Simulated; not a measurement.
```xyz
42
Lattice="4.0428 0.0000 0.0000 -2.0214 3.5012 0.0000 0.0000 0.0000 69.7035" Properties=species:S:1:pos:R:3 pbc="T T T"
Al     0.0000     0.0000     0.0054
As     0.0000     0.0000     2.4941
Al     0.0000     4.6682     3.3210
As     0.0000     4.6682     5.8013
Al     0.0000     2.3341     6.6352
As     0.0000     2.3341     9.1238
Al     0.0000     4.6682     9.9564
As     0.0000     4.6682    12.4441
Al     0.0000     2.3341    13.2771
As     0.0000     2.3341    15.7650
Al     0.0000     4.6682    16.5980
As     0.0000     4.6682    19.0860
Al     0.0000     2.3341    19.9189
As     0.0000     2.3341    22.4067
Al     0.0000     4.6682    23.2399
As     0.0000     4.6682    25.7286
Al     0.0000     2.3341    26.5555
As     0.0000     2.3341    29.0358
Al     0.0000     0.0000    29.8697
As     0.0000     0.0000    32.3583
Al     0.0000     2.3341    33.1909
As     0.0000     2.3341    35.6787
Al     0.0000     0.0000    36.5116
As     0.0000     0.0000    38.9995
Al     0.0000     2.3341    39.8326
As     0.0000     2.3341    42.3205
Al     0.0000     0.0000    43.1535
As     0.0000     0.0000    45.6412
Al     0.0000     2.3341    46.4744
As     0.0000     2.3341    48.9631
Al     0.0000     0.0000    49.7900
As     0.0000     0.0000    52.2703
Al     0.0000     4.6682    53.1042
As     0.0000     4.6682    55.5928
Al     0.0000     0.0000    56.4254
As     0.0000     0.0000    58.9132
Al     0.0000     4.6682    59.7461
As     0.0000     4.6682    62.2340
Al     0.0000     0.0000    63.0671
As     0.0000     0.0000    65.5550
Al     0.0000     4.6682    66.3880
As     0.0000     4.6682    68.8757
```

Method: PBE (plane waves to 420 eV, PAW). No spin–orbit coupling; PBE gaps are too small against experiment. Its k-point mesh 9×9×1, Fermi–Dirac width 0.01 eV.

Q: Which polytype is this, and how does it compare with the cubic form?

A: AlAs 21R (hchhhhh), stacking ACBCBCBCBABABABACACAC, hexagonality 86 %, space group R3m (a stacking that need not occur in nature); +4.7 meV/atom against 3C, layer spacing over a = 0.8210 (ideal 0.8165).
